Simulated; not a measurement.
The structure below was relaxed with plane-wave PAW DFT at the PBEsol level (unnamed code 420 eV), spin-orbit coupling left out, earlier PAW set.

Space group P-6m2 (No. 187); a = b = 2.980 Å, c = 3.407 Å, α = β = 90.00°, γ = 120.00°

```
atom  site  symmetry       x       y       z
----  ----  --------  ------  ------  ------
Ru      1a      -6m2  0.0000  0.0000  0.0000
P       1f      -6m2  0.6667  0.3333  0.5000
```

### Question
Write out a cell with all atoms.

### Answer
```cif
data_PRu
_chemical_formula_sum 'Ru1 P1'
_space_group_name_H-M_alt 'P 1'
_space_group_IT_number 1
_cell_length_a 2.98035
_cell_length_b 2.98035
_cell_length_c 3.40708
_cell_angle_alpha 90.000
_cell_angle_beta 90.000
_cell_angle_gamma 120.000
loop_
_space_group_symop_operation_xyz
  'x, y, z'
loop_
_atom_site_label
_atom_site_type_symbol
_atom_site_fract_x
_atom_site_fract_y
_atom_site_fract_z
_atom_site_occupancy
Ru1 Ru 0.00000 0.00000 0.00000 1
P1 P 0.66667 0.33333 0.50000 1
```
This is the conventional cell.

Stability against distortions was not tested. All final runs are without spin polarisation. An odd electron count without spin: RuP. The cell was made from MoP by this change: Mo → Ru; the result is a hypothetical phase, not in the database extracts checked. RuP is a metal in this run; a magnetic state was not tried.
